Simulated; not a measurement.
Abridged output:

```
Pseudopotential: O, paw, valence charge 6
Pseudopotential: Ce, paw, valence charge 12
Crystal: 3 atoms, lattice volume = 47.768 Å³
Basis set: ecut = 420 eV, 921 PW (Γ), exchange–correlation on 48×48×60 points (8 copies of the dense FFT grid, shifted against one another)
Bands: 22, of which v1, the nominal top of the filled ones, is band 12 counted from 1 (11 counted from 0)
Symmetry: 12 space group operations
k-points: 110 of 968
Functional: x = pbesol(κ = 0.804, μ = 0.12345679012345678), c = pbesol(β = 0.046)
SCF iter   1: F=—  HF=-7611.587847 eV  |F-HF|=—  |Δ(HF+E_count)|=         —  Δρ=1.93e-2  dr2=1.72e-1  ethr=1.77e-3  ⟨swp⟩=5.9  Hψ=12612  notcnv=0
SCF iter   2: F=—  HF=-7611.707879 eV  |F-HF|=—  |Δ(HF+E_count)|=   1.20e-1  Δρ=4.25e-2  dr2=9.87e-1  ethr=7.18e-4  ⟨swp⟩=3.0  Hψ=5490  notcnv=0  defer=280  recentre
SCF 1 converged in 12 iterations: F = -7611.563809 eV  dr2 = 1.12e-11
SCF converged after 12 iterations
Free energy (F): -7611.563809 eV
Internal energy: -7611.563809 eV  (E = F + TS)
E sigma→0 (E₀):  -7611.563809 eV
Fermi energy:    8.968488 eV
--- Forces (eV/Å), atoms counted from 1 ---
  atom   1  O      0.00000000    -0.00000000     0.00085804
  atom   2  Ce    -0.00000000    -0.00000000     0.00000000
  atom   3  O     -0.00000000     0.00000000    -0.00085804
--- Stress (GPa, compression-positive) ---
        0.009037       0.000000       0.000000
        0.000000       0.009037       0.000000
        0.000000       0.000000      -0.009800
  P = ⅓ Tr σ = 0.0028 GPa (0.028 kbar)
```

Problem. What was computed, and what are the main results?

Solution. CeO₂ in a hypothetical layered structure of the CdI2 type (space group P-3m1, No. 164; real CeO₂ has the fluorite structure), 3 atoms in the cell, with PBEsol-D3(BJ), PAW, 420 eV (spin-orbit coupling left out). The last SCF converged to F = -7611.563809 eV, or -2537.1879 eV per atom, at a pressure of 0.00 GPa. The total energy compares only with runs of the same code, potentials and settings.

The f-shell occupation is the one the SCF found; it was not checked against other f-shell states. No symmetry-breaking start was tried, so stability is untested. No spin polarisation where no moments were seeded.
